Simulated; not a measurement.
Migration of interstitial H, charge 0, in different hosts. Level of theory: PBE, PAW (plane waves to 420 eV).

Each figure is the lowest single hop between equivalent sites among the routes that converged and passed our checks, counted from the lowest site run. It need not be the barrier to long-range diffusion, and untried routes may lie lower. Climbing-image NEB, static nuclei, fixed cells, no finite-size correction; on the finer meshes named, energies are single points at the band's geometries. Saddle orders were checked for a part of the study's bands only and are not shown. Spin-orbit coupling is left out.

```csv
Host,Route,Hop (Å),Neighbours at the saddle,Barrier (eV),Cell
hcp Os,H moves farthest,2.17,3 Os at 1.69 Å,0.43,"36 sites, 4×4×3 shifted along c"
hexagonal WC,H moves farthest,2.85,"C at 1.21, 2 C at 2.00; 2 W at 2.10, 2 W at 2.11 Å",0.57,"54 sites, 4×4×4 shifted along c"
epsilon TaN,H moves farthest,2.06,2 N at 2.00; 2 Ta at 1.73 Å,(withheld),"72 sites, 3×3×3 shifted along c"
```

Task: What belongs in the gaps?

Result: 
- epsilon TaN, Barrier (eV): 0.85
